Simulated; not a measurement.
Band offsets of SrHfO3 less SrTiO3 at a (001) junction, both in the cubic perovskite type (SrHfO3 held in this type, which need not be the stable form; untilted and non-polar, as the cell's symmetry holds it, where a distortion can lie lower) on the lattice of SrHfO3 strained by +2 % (4.23 Å in the plane, which stretches SrTiO3, whose own lattice is smaller, by far more than that), plain interfaces, from a 4/4 superlattice relaxed at PBE. Every level ran on that geometry; hybrids on coarser meshes.

Levels used, each named beside its values: PBE (plane waves to 420 eV, PAW); HSE06 (plane waves to 420 eV, PAW); HSE06 with spin-orbit coupling (plane waves to 420 eV, PAW). Geometries and values that name no level are of the first. Values not marked SOC have no spin–orbit coupling; the runs are not spin-polarised; PBE gaps are too small against experiment. Its k-point mesh 6×6×1, Fermi–Dirac width 0.01 eV. HSE06 ran on meshes of its own (5×5×5, 4×4×1, 4×4×5, 4×4×4); its edges and gaps are taken over the mesh and over extra points off it, mostly where PBE has its edges.

```
level                     valence offset (eV)  conduction offset (eV)  alignment
------------------------  -------------------  ----------------------  ---------
PBE                                     -0.18                       –          –
HSE06 edges, PBE line-up                    …                       …          …
HSE06                                       …                       …          –
HSE06+SOC                                   …                       …          …
```

**Question.** Fill in the missing entries.

**Answer.** 
- HSE06 edges, PBE line-up, valence offset (eV): -0.19
- HSE06 edges, PBE line-up, conduction offset (eV): +1.96
- HSE06 edges, PBE line-up, alignment: type I
- HSE06, valence offset (eV): -0.14
- HSE06, conduction offset (eV): +2.02
- HSE06+SOC, valence offset (eV): -0.13
- HSE06+SOC, conduction offset (eV): +1.98
- HSE06+SOC, alignment: type I

Against the last row, PBE's valence offset differs by -0.05 eV (PBE less that row).
